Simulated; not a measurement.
Density of states of Yb (Fm-3m, 1 atom in the cell).

```
CELL_PARAMETERS angstrom
      0.00000     2.68376     2.68376
      2.68376     0.00000     2.68376
      2.68376     2.68376     0.00000
ATOMIC_POSITIONS crystal
  Yb 0.00000 0.00000 0.00000
```

Method: LDA (PW92), PAW files made with PBE (plane waves).

SCF settings: basis.ecutwfc = 420 eV; kpoints.mp_grid.grid = 7 7 7; hamiltonian.xc = lda; hamiltonian.pseudopotentials = {kind: paw} (the program's default PAW files); scf.occupations.method = fermi_dirac; scf.occupations.width = 0.1 eV. Keys of the DOS step: output.dos.nscf_kmesh.grid = 11 11 11; output.dos.method = {smearing: {sigma: 0.3}} eV.

The starting cell comes from a database of computed structures (which also holds hypothetical and non-ambient phases and stackings), without a prior relaxation at this level. Its lattice was rescaled by a random factor within 2.5 % of one. Spin-orbit coupling is off. Spin polarisation is off.

Total DOS (both spins), as means of the tabulated values in each energy bin; the zero is the program's Fermi level or highest filled level, and the curve is cut to this window:

```
E (eV) | states/eV/cell
    -7.80 |  0.00
    -7.40 |  0.00
    -7.00 |  0.00
    -6.60 |  0.00
    -6.20 |  0.00
    -5.80 |  0.00
    -5.40 |  0.00
    -5.00 |  0.04
    -4.60 |  0.11
    -4.20 |  0.16
    -3.80 |  0.22
    -3.40 |  0.25
    -3.00 |  0.34
    -2.60 |  0.36
    -2.20 | # 0.53
    -1.80 | # 0.59
    -1.40 | # 0.80
    -1.00 | ###### 4.52
    -0.60 | ############################## 22.2
    -0.20 | ############# 9.89
     0.20 | ### 1.93
     0.60 | ## 1.72
     1.00 | ## 1.78
```

Around zero the curve holds about 3.0 states/eV/cell. Part of this is the tail of the narrow, filled 4f peak just below, spread by the 0.3 eV smearing, so it isn't the unbroadened density of states at the Fermi level.

Keys are those of the program.
